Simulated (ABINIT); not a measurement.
Several settings converged on HfB2 (P6/mmm, 3 atoms in the cell)

```yaml
crystal:
  lattice:
    - [1.57471, -2.72748, 0.00000]
    - [1.57471, 2.72748, 0.00000]
    - [0.00000, 0.00000, 3.49044]
  atoms:
    - { symbol: Hf, position: [0.00000, 0.00000, 0.00000] }
    - { symbol: B, position: [0.33333, 0.66667, 0.50000] }
    - { symbol: B, position: [0.66667, 0.33333, 0.50000] }
```

Base method: PBE, norm-conserving pseudopotentials (PseudoDojo nc-sr-05 PBE standard) (plane waves; ABINIT).

Base settings: pseudos = [Hf.upf, B.upf]; ecut = 38 Ha; ixc = 11; occopt = 7; tsmear = 0.1 eV; ngkpt = 6 6 5; nshiftk = 1; shiftk = 0 0 0; potentials = PseudoDojo nc-sr-05 PBE standard; nband = 14.

The count of work is k-points × plane waves × bands × iterations; it is no time. Core times come from one kind of shared machine, to one figure; runs under 30 s give none.

**Zone-centre phonons against the mesh**

In this ladder: toldfe = default; prtwf = default; prtden = default; istwfk = *1; tolvrs1 = 1e-16; ndtset = 2; prtwf1 = 1; getwfk2 = 1; kptopt2 = 2.

Frequencies are those of the unrelaxed cell, without the LO-TO term of polar crystals.

Only quantities that move along the ladder and can be compared are tabulated.

| ngkpt | highest zone-centre frequency (cm⁻¹) | lowest optical frequency (cm⁻¹) | core time / last (rough) |
|---|---|---|---|
| 3 3 3 | 605.9 | 434.3 | 0.10 |
| 5 5 4 | 829.8 | 427.3 | 0.2 |
| 8 8 6 | 764.4 | 430.8 | 0.6 |
| 11 11 9 | 797.3 | 435.6 | 1 |

Coarsest ngkpt that holds the highest zone-centre frequency within 10 cm⁻¹: not settled: the last two steps still differ by 33 cm⁻¹, over half the tolerance, so the ladder does not show it.

Coarsest ngkpt that holds the lowest optical frequency within 2 cm⁻¹: not settled: the last two steps still differ by 4.8 cm⁻¹, over half the tolerance, so the ladder does not show it.

**The size of a vacancy's supercell**

On HfB₂ (P6/mmm, 6 atoms in the cell), and larger cells.

Steps: 2 x 1 x 1 supercell, one B atom taken out, nothing relaxed; 2 x 2 x 1 supercell, one B atom taken out, nothing relaxed; and so on, with the mesh thinned in proportion.

Only quantities that move along the ladder and can be compared are tabulated.

| atoms | energy of the cell with the vacancy less the whole one (holds the removed atom on the program's zero: only its change counts) (eV) | count of work / last | core time / last (rough) |
|---|---|---|---|
| 6 | 83.596 | 0.27 | 0.2 |
| 12 | 83.648 | 0.39 | 0.3 |
| 24 | 83.434 | 1.0 | 1 |

Smallest size that holds the energy of the cell with the vacancy less the whole one (holds the removed atom on the program's zero: only its change counts) within 0.1 eV: not settled: the last two steps still differ by 0.21 eV, over half the tolerance, so the ladder does not show it.

On the base run: the starting cell has typed, rounded lattice constants, without a prior relaxation at this level. Its lattice was rescaled by up to half a per cent. Without a gap this mesh is coarse (it stands for a supercell whose shortest vector is 17 Å).
